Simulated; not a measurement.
The reference is ZnO in the wurtzite structure (space group P6_3mc, No. 186; a = 3.280 Å, c = 5.293 Å).

(Cell as relaxed with PBE.)

Levels (PAW): PBE (420 eV, without spin-orbit coupling); PBEsol (420 eV, no spin-orbit coupling).

Each level relaxes its own structure.

```tsv
base	PBE	PBEsol
volume per atom	12.33 Å³	11.78 Å³
lattice parameter a	3.280 Å	3.230 Å
band gap	0.74 eV	0.70 eV
```

Perturbation: S takes the place of O on all its sites; the structure is relaxed again.

| quantity | PBE | PBEsol |
|---|---|---|
| electron mass | 0.16 mₑ along c, 0.18 mₑ across (at Γ) | ? |
| valence-band top at Γ (three highest levels, from the VBM) | 0.00, 0.00, -0.07 eV | ? |
| band gap | 2.08 eV | ? |
| lattice parameter a | 3.845 Å | ? |
| shift of the gap caused by the change | +1.33 eV | ? |

**Question.** Predict the PBEsol column.

**Answer.** 
- electron mass, PBEsol: 0.16 mₑ along c, 0.18 mₑ across (at Γ)
- valence-band top at Γ (three highest levels, from the VBM), PBEsol: 0.00, 0.00, -0.09 eV
- band gap, PBEsol: 2.15 eV
- lattice parameter a, PBEsol: 3.782 Å
- shift of the gap caused by the change, PBEsol: +1.45 eV

PBE's band gap lies 0.076 eV below PBEsol's; PBE's lattice parameter a lies 0.063 Å above PBEsol's (1.7 %); PBE's shift of the gap caused by the change lies 0.12 eV below PBEsol's; the two agree on the electron mass. Neither level is exact; PBEsol is the comparison here, not a measurement.

Masses are band curvatures over ±0.01 Å⁻¹ around the edge. No phonon test of stability was made.
